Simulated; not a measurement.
Structures of equal composition on the (117) surface of germanium: 3 pairs of surface atoms bonded, no caps; unpaired: 0 pairs of surface atoms bonded, no caps. The slabs share one bottom face, and each structure is named by its start. These are constructed structures in small cells; real faces may alloy, dewet or reconstruct in larger ones, and not all known structures of the face are among them. Slabs of about 13 Å with all that they carry, Fermi-Dirac smearing of 0.025 eV. Bottom of the slabs: built like the top, H on every dangling bond, free. Relaxed from the named starts with such symmetry as they have, on meshes of like density; energies extrapolated to zero smearing; no spin-orbit coupling, no U. Spin-polarised runs, if any, are marked in brackets, and their order is one that fits the cell; the others ran without spin. Where a second, spin-polarised start was run, the lower counts.

Calculation: r2SCAN, at the PBE geometry (plane waves to 500 eV, PAW).

Problem. Order them by energy per 1x1 cell (lowest first) at the level r2SCAN, at the PBE geometry.

Solution. 3 pairs of surface atoms bonded, no caps (0.000 eV, gap 0.35 eV on the mesh), unpaired: 0 pairs of surface atoms bonded, no caps (0.541 eV (3 Ge–Ge bonds formed), a narrow gap of 0.12 eV by band count)
